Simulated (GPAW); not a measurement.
GPAW is run on a (101) slab of Ni3Si (cut from a parent of space group no. 221; 12 atoms in the cell), and the run fails. The aim is a self-consistent single point with DFT PBE, plane waves, GPAW PAW datasets PBE (gpaw-data 1.0.1).

Cell that was meant: a = 3.5451 Å, b = 5.0135 Å, c = 16.2049 Å, α = 90.00°, β = 90.00°, γ = 90.00°.

Part of the input:

```python
            xc='PBE',
            kpts={'size': (5, 4, 1), 'gamma': True},
            occupations={'name': 'marzari-vanderbilt', 'width': 0.136},
            nbands=78,
            convergence={'forces': 0.001},
            symmetry={'symmorphic': False, 'tolerance': 0.0005},
            poissonsolver={'dipolelayer': 'xy'},
```

The program printed (abridged):

```
     iter     time        total  log10-change:
                         energy   eigst   dens  force
iter:   1 --:--:--   -85.863984
iter:   2 --:--:--   -82.930900   +0.11  -1.38
iter:   3 --:--:--   -80.682524   +0.31  -1.47
iter:   4 --:--:--   -82.150884   +0.06  -1.69
iter:   5 --:--:--   -83.247393   +0.09  -1.74
   [... 75 lines left out ...]
iter:  81 --:--:--   -81.028252   -1.95  -2.71
iter:  82 --:--:--   -81.290177   -1.46  -2.82
iter:  83 --:--:--   -81.086018   -1.58  -2.63
iter:  84 --:--:--   -81.153833   -0.81  -2.74
iter:  85 --:--:--   -81.115659c  -1.64  -2.98
   [... lines left out ...]

Did not converge!

Here are some tips:

1) Make sure the geometry and spin-state is physically sound.
2) Use less aggressive density mixing.
3) Solve the eigenvalue problem more accurately at each scf-step.
4) Use a smoother distribution function for the occupation numbers.
5) Try adding more empty states.
6) Use enough k-points.
7) Don't let your structure optimization algorithm take too large steps.
8) Solve the Poisson equation more accurately.
9) Better initial guess for the wave functions.

See details here:

    https://gpaw.readthedocs.io/documentation/convergence.html
Traceback (most recent call last):
   [... frames left out ...]
gpaw.KohnShamConvergenceError: Did not converge!  See text output for help.
```

Diagnose the run.

The fault is too few bands. Each band holds two electrons without spin (one with spinors), and smearing needs some empty bands above the Fermi level. To fix it, raise the band count or leave it to the default. The run ended unconverged after 120 iterations.

An input that runs soundly differs in these lines (not the only fix; some lines may just follow from the change or write a value another way):
```diff
-            nbands=78,
+            nbands=-18,
```

With that input, the run converged in 41 iterations: free energy E − TS (from the program's reference atoms) -81.7397 eV; Fermi level (on the code's own zero) 1.95 eV; largest force (vector length) 1.186 eV/Å (DFT PBE, plane waves, GPAW PAW datasets PBE (gpaw-data 1.0.1)).

On the sound input: the starting cell has typed, rounded lattice constants, without a prior relaxation at this level. The slab is cut from that crystal, and its faces are unrelaxed. Its lattice was rescaled in the plane by a random factor within 2.5 % of one. Spin polarisation is off. Forces in this geometry exceed 1 eV/Å. Without a gap this mesh is coarse (it stands for a supercell whose shortest in-plane vector is 18 Å).
